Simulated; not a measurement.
We consider fcc Yb, described by r²SCAN+rVV10 (plane waves, PAW).

Settings: plane-wave cutoff 560 eV, 18×18×18 k mesh, Fermi–Dirac smearing 0.05 eV, no spin polarisation, scalar-relativistic PAW data made under PBE.

The cell is scaled about its equilibrium volume:

| V (Å³/atom) | P (GPa) |
|---|---|
| 32.038 | 1.41 |
| 32.719 | 0.89 |
| 33.401 | 0.42 |
| 34.083 | -0.02 |
| 34.764 | -0.43 |
| 35.446 | -0.80 |
| 36.128 | -1.14 |

Spin–orbit coupling is not included.
